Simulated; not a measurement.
We consider La2Ti2O7 (Cmc2₁, No. 36, 22 atoms in the cell; start mp-8154), described by r²SCAN (plane waves, PAW).

The run printed, among other lines:

```
Crystal: 22 atoms, lattice volume = 273.567 Å³
Basis set: ecut = 560 eV, 8259 PW (Γ), FFT grids on a1+a2, a2, a3, exchange–correlation on 96×300×135 points (27 copies of the dense FFT grid, shifted against one another)
Bands: 110, of which v1, the nominal top of the filled ones, is band 88 counted from 1 (87 counted from 0)
Symmetry: 4 space group operations
Space group: Cmc21 (ITA 36), of the structure as read, at distance tolerance 6.5e-5 Å
k-points: 124 of 600 (time reversal used)
Functional: x = r2scan, c = r2scan; τ floored in thin density (d = 2e-4 eV/Å³)
SCF iter   1: F=—  HF=-43079.505527 eV  |F-HF|=—  |Δ(HF+E_count)|=         —  Δρ=2.03e-2  dr2=1.39e0  dr2_τ=1.22e0
SCF iter   2: F=—  HF=-43079.925676 eV  |F-HF|=—  |Δ(HF+E_count)|=   4.20e-1  Δρ=9.57e-3  dr2=1.61e-1  dr2_τ=6.38e-2
  ...
SCF iter  11: F=—  HF=-43079.902720 eV  |F-HF|=—  |Δ(HF+E_count)|=   6.36e-9  Δρ=1.82e-6  dr2=8.19e-9  dr2_τ=1.25e-9
SCF iter  12: F=-43079.902720 eV  HF=-43079.902720 eV  |F-HF|=2.69e-10  |Δ(HF+E_count)|=  2.55e-10  Δρ=6.27e-7  dr2=1.28e-9  dr2_τ=8.98e-11
SCF 1 converged in 12 iterations: F = -43079.902720 eV  dr2 = 1.28e-9
SCF converged after 12 iterations
Free energy (F): -43079.902720 eV
  ...
E sigma→0 (E₀):  -43079.902720 eV
Fermi energy:    11.453092 eV
--- Forces (eV/Å), atoms counted from 1 ---
  atom   1  La     0.00000000    -0.17291123     0.09619943
  atom   2  La     0.00000000     0.17291123     0.09619943
  atom   3  La     0.00000000     0.03622851     0.05060430
  atom   4  La     0.00000000    -0.03622851     0.05060430
  atom   5  Ti    -0.00000000     0.11017973    -0.07243070
  atom   6  Ti    -0.00000000    -0.11017973    -0.07243070
  atom   7  Ti    -0.00000000     0.11202342     0.01187991
  atom   8  Ti     0.00000000    -0.11202342     0.01187991
  atom   9  O     -0.00000000    -0.06862682    -0.09612425
  atom  10  O     -0.00000000     0.06862682    -0.09612425
  atom  11  O      0.00000000    -0.06701241     0.05608277
  atom  12  O      0.00000000     0.06701241     0.05608277
  atom  13  O     -0.00000000     0.04162241    -0.10283264
  atom  14  O     -0.00000000    -0.04162241    -0.10283264
  atom  15  O     -0.00000000     0.08379611    -0.05208098
  atom  16  O     -0.00000000    -0.08379611    -0.05208098
  atom  17  O      0.00000000    -0.02902437     0.05888768
  atom  18  O      0.00000000     0.02902437     0.05888768
  atom  19  O     -0.00000000    -0.06443698    -0.11547945
  atom  20  O     -0.00000000     0.06443698    -0.11547945
  atom  21  O      0.00000000     0.09625346     0.16529867
  atom  22  O      0.00000000    -0.09625346     0.16529867
--- Stress (GPa, compression-positive) ---
        3.972784      -0.000000       0.000000
       -0.000000       3.025120      -0.000000
        0.000000      -0.000000       3.305864
  P = ⅓ Tr σ = 3.4346 GPa (34.346 kbar)
```

Task: Write an input file that could have produced this run (the log leaves some choices open).

Result: This is not unique; one that fits is 
Input:
```yaml
crystal:
  lattice:
    - [1.9458610424, -12.7123368296, 0.0]
    - [1.9458610424, 12.7123368296, 0.0]
    - [0.0, 0.0, 5.5296285503]
  atoms:
    - { symbol: La, position: [0.2970923128, 0.7029076872, 0.6609364789] }
    - { symbol: La, position: [0.7029076872, 0.2970923128, 0.1609364789] }
    - { symbol: La, position: [0.4473265506, 0.5526734494, 0.2447707835] }
    - { symbol: La, position: [0.5526734494, 0.4473265506, 0.7447707835] }
    - { symbol: Ti, position: [0.8372026788, 0.1627973212, 0.2034395348] }
    - { symbol: Ti, position: [0.1627973212, 0.8372026788, 0.7034395348] }
    - { symbol: Ti, position: [0.9397367093, 0.0602632907, 0.740232115] }
    - { symbol: Ti, position: [0.0602632907, 0.9397367093, 0.240232115] }
    - { symbol: O, position: [0.7801836283, 0.2198163717, 0.4193310975] }
    - { symbol: O, position: [0.2198163717, 0.7801836283, 0.9193310975] }
    - { symbol: O, position: [0.8829892373, 0.1170107627, 0.5502614222] }
    - { symbol: O, position: [0.1170107627, 0.8829892373, 0.0502614222] }
    - { symbol: O, position: [0.346490375, 0.653509625, 0.2449629238] }
    - { symbol: O, position: [0.653509625, 0.346490375, 0.7449629238] }
    - { symbol: O, position: [0.4508386595, 0.5491613405, 0.7685519406] }
    - { symbol: O, position: [0.5491613405, 0.4508386595, 0.2685519406] }
    - { symbol: O, position: [0.9890329285, 0.0109670715, 0.4747859961] }
    - { symbol: O, position: [0.0109670715, 0.9890329285, 0.9747859961] }
    - { symbol: O, position: [0.0920545897, 0.9079454103, 0.5603024023] }
    - { symbol: O, position: [0.9079454103, 0.0920545897, 0.0603024023] }
    - { symbol: O, position: [0.2030127727, 0.7969872273, 0.4367253054] }
    - { symbol: O, position: [0.7969872273, 0.2030127727, 0.9367253054] }
basis:
  ecutwfc: 560
  ecutrho_ratio: 4
  xc_grid: 3
kpoints:
  mp_grid: { grid: [10, 10, 6] }
  band_path:
    path:
      - [0.0, 0.0, 0.0]
      - [-0.5, 0.5, 0.0]
      - [-0.465123, 0.534877, 0.0]
      - [-0.430245, 0.569755, 0.0]
      - [-0.395368, 0.604632, 0.0]
      - [-0.36049, 0.63951, 0.0]
      - [-0.325613, 0.674387, 0.0]
      - [-0.290735, 0.709265, 0.0]
      - [-0.255858, 0.744142, 0.0]
      - [0.255858, 0.255858, 0.0]
      - [0.223875, 0.223875, 0.0]
      - [0.191893, 0.191893, 0.0]
      - [0.159911, 0.159911, 0.0]
      - [0.127929, 0.127929, 0.0]
      - [0.095947, 0.095947, 0.0]
      - [0.063964, 0.063964, 0.0]
      - [0.031982, 0.031982, 0.0]
      - [0.0, 0.0, 0.1]
      - [0.0, 0.0, 0.2]
      - [0.0, 0.0, 0.3]
      - [0.0, 0.0, 0.4]
      - [0.0, 0.0, 0.5]
      - [0.031982, 0.031982, 0.5]
      - [0.063964, 0.063964, 0.5]
      - [0.095947, 0.095947, 0.5]
      - [0.127929, 0.127929, 0.5]
      - [0.159911, 0.159911, 0.5]
      - [0.191893, 0.191893, 0.5]
      - [0.223875, 0.223875, 0.5]
      - [0.255858, 0.255858, 0.5]
      - [-0.255858, 0.744142, 0.5]
      - [-0.290735, 0.709265, 0.5]
      - [-0.325613, 0.674387, 0.5]
      - [-0.36049, 0.63951, 0.5]
      - [-0.395368, 0.604632, 0.5]
      - [-0.430245, 0.569755, 0.5]
      - [-0.465123, 0.534877, 0.5]
      - [-0.5, 0.5, 0.5]
      - [-0.5, 0.5, 0.4]
      - [-0.5, 0.5, 0.3]
      - [-0.5, 0.5, 0.2]
      - [-0.5, 0.5, 0.1]
      - [0.0, 0.0625, 0.0]
      - [0.0, 0.125, 0.0]
      - [0.0, 0.1875, 0.0]
      - [0.0, 0.25, 0.0]
      - [0.0, 0.3125, 0.0]
      - [0.0, 0.375, 0.0]
      - [0.0, 0.4375, 0.0]
      - [0.0, 0.5, 0.0]
      - [0.0, 0.5, 0.1]
      - [0.0, 0.5, 0.2]
      - [0.0, 0.5, 0.3]
      - [0.0, 0.5, 0.4]
      - [0.0, 0.5, 0.5]
      - [0.0, 0.4375, 0.5]
      - [0.0, 0.375, 0.5]
      - [0.0, 0.3125, 0.5]
      - [0.0, 0.25, 0.5]
      - [0.0, 0.1875, 0.5]
      - [0.0, 0.125, 0.5]
      - [0.0, 0.0625, 0.5]
    npoints: 1
hamiltonian:
  xc: r2scan
  dispersion: none
  pseudopotentials: { kind: paw }
scf:
  occupations: { method: fermi_dirac, width: 0.01 }
  convergence: { dr2_threshold: 0.0000000022 }
output:
  forces: true
  stress: true
  eigenvalues: true
  write_bands: true
```

The PAW data were made under PBE.

Note: cell and atoms aren't relaxed at this level (largest force component 0.17 eV/Å, pressure 3.4 GPa).

A start named mp-… is a Materials Project structure, which need not be a measured phase.
